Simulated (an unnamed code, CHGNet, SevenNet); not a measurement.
Candidate structures of TeO2, relaxed level by level: TeO2 (P2₁2₁2₁, No. 19); TeO2 (P4₁2₁2, No. 92); TeO2 (Pbca, No. 61). Levels: the machine-learned potential CHGNet-r²SCAN (trained on r²SCAN data), the machine-learned potential SevenNet-l3i5 (trained on PBE and PBE+U data), LDA (plane waves, PAW; the unnamed code), r²SCAN in the unnamed code (PAW).

**Question.** Rank the structures in energy at 0 K, level by level.

**Answer.** Lowest: CHGNet-r²SCAN, TeO2 (P2₁2₁2₁, No. 19); SevenNet-l3i5, TeO2 (Pbca, No. 61) (within 10 meV/atom of TeO2 (P4₁2₁2, No. 92), too close to call); LDA, TeO2 (P4₁2₁2, No. 92) (within 10 meV/atom of TeO2 (Pbca, No. 61), too close to call); r²SCAN, TeO2 (P2₁2₁2₁, No. 19) (within 10 meV/atom of TeO2 (Pbca, No. 61), too close to call). Energies above the lowest of these candidates, meV/atom:

```json
[
 {"structure": "TeO2 (P2₁2₁2₁, No. 19)", "CHGNet-r²SCAN": "0", "SevenNet-l3i5": "8", "LDA": "12", "r²SCAN": "0"},
 {"structure": "TeO2 (Pbca, No. 61)", "CHGNet-r²SCAN": "12", "SevenNet-l3i5": "0", "LDA": "4", "r²SCAN": "1"},
 {"structure": "TeO2 (P4₁2₁2, No. 92)", "CHGNet-r²SCAN": "13", "SevenNet-l3i5": "6", "LDA": "0", "r²SCAN": "1"}
]
```

Found unstable where tested (negative elastic eigenvalue or imaginary modes): TeO2 (Pbca, No. 61) with SevenNet-l3i5.

Started from a measured cell: TeO2 (Pbca, No. 61); TeO2 (P2₁2₁2₁, No. 19); TeO2 (P4₁2₁2, No. 92).

Static-lattice energies, without zero-point or thermal terms; other structures than these can lie lower.

Machine-learned potentials (CHGNet-r²SCAN, SevenNet-l3i5) are trained on DFT data: a solid inside that data is no test of them.
